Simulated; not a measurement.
**(Ba,Bi)(Ti,Al)O3: AlBaBiTiO₆**

A 20-atom cell of (Ba,Bi)(Ti,Al)O3 started in the tetragonal polar perovskite structure, site fractions Ba 0.500, Bi 0.500, Ti 0.500, Al 0.500, short-range order 0.00 in the first shell of the mixed sites (0 is random, a negative value favours unlike neighbours) but −1.00 in the second, so that the cell is ordered and not random, space group Cm at the end.

Values marked by level come from PBE (plane waves to 420 eV, PAW); PBE with spin-orbit coupling (plane waves to 420 eV, PAW); HSE06 (plane waves to 420 eV, PAW). Geometries and values that name no level are of the first. Values not marked SOC have no spin–orbit coupling; the runs are not spin-polarised. Its k-point mesh 4×4×4, Fermi–Dirac width 0.01 eV. HSE06 ran on meshes of its own (3×3×3); its edges and gaps are taken over the mesh and over extra points off it, mostly where PBE has its edges.

```
Property                                                                                                                                                                                                                      Result
--------------------------------------------------  --------------------------------------------------------------------------------------------------------------------------------------------------------------------------------
volume per atom                                                                                                                                                                                                             13.28 Å³
Ba–O bonds                                                                                                                                                                              2.914 Å on average, from 2.672 to 3.158 (24)
O–Ti bonds                                                                                                                                                                              2.039 Å on average, from 1.758 to 2.547 (12)
Al–O bonds                                                                                                                                                                               1.867 Å on average, from 1.773 to 1.970 (9)
Al–Ba distances (not bonds)                                                                                                                                                                              3.552 Å on average, from 3.479 to 3.634 (8)
check of the structure type                         not passed: over a tenth of the atoms count other neighbours than the ideal type within 1.2 times their shortest bond (scaled by covalent radii), so no mixing enthalpy is given
PBE gap over the mesh and listed points off it                                                                                                                                                                               2.76 eV
HSE06 gap (3×3×3 mesh)                                                                                                                                                                                                       4.29 eV
PBE+SOC gap over the mesh and listed points off it                                                                                                                                                                           2.66 eV
```

```xyz
20
Lattice="3.9280 3.7392 4.4781 -3.9280 3.7396 -4.4784 -3.9710 3.7392 4.5162" Properties=species:S:1:pos:R:3 pbc="T T T"
Al    -1.8333     5.6091     2.7619
Ti    -2.0869     5.6093    -1.9792
Al    -2.3419     1.8698    -1.7070
Ti    -5.7536     5.6092    -1.8970
Bi    -3.9521     3.7819     0.9145
Ba    -3.9579     3.7301    -4.2642
Ba    -0.0298     3.7491     0.2141
Bi    -3.9523     7.4349     0.9146
O     -3.7472     5.6091     2.2934
O      0.0099     1.8696     2.1133
O     -0.0966     5.6092     2.2027
O     -0.0446     5.6088     6.7951
O     -2.0527     3.7590     2.2460
O     -5.8250     7.3548     2.2702
O     -1.8969     7.6024     6.7489
O     -2.0526     7.4591     2.2455
O     -1.8730     5.6094     4.5745
O     -2.1257     5.6089    -0.2215
O     -2.1402     1.8703     0.0543
O     -5.7150     5.6091    -0.1281
```
